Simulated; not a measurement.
**Alloy series in GaN**

Start from GaN in the wurtzite structure (space group P6_3mc, No. 186; a = 3.183 Å, c = 5.185 Å).

The other end (x = 1) is AlN in the wurtzite structure (space group P6_3mc, No. 186): 10.46 Å³/atom, gap 4.09 eV.

Al replaces a fraction x of Ga; each row is one arrangement (x, atoms in the cell, starting space group or random), fully relaxed.

All numbers come from PBEsol, scalar-relativistic without spin-orbit coupling.

Before the change:

The band gap comes out as 1.88 eV.

The aim is a band gap between 2.78 eV and 2.97 eV. Which of these changes reaches it?
A) x(Al) = 0.25, 8 atoms, Pm
B) x(Al) = 0.667, 12 atoms, Cm
C) x(Al) = 0.5, 8 atoms, Cm
D) x(Al) = 0.75, 8 atoms, P3m1

C, x(Al) = 0.5, 8 atoms, Cm. It gives 2.89 eV; x(Al) = 0.75, 8 atoms, P3m1 gives 3.28 eV; x(Al) = 0.667, 12 atoms, Cm gives 3.26 eV; x(Al) = 0.25, 8 atoms, Pm gives 2.36 eV. Changes not listed may reach it too

Each cell is one ordered arrangement of few atoms, which overstates ordering effects compared with a random alloy. No phonon test of stability was made.
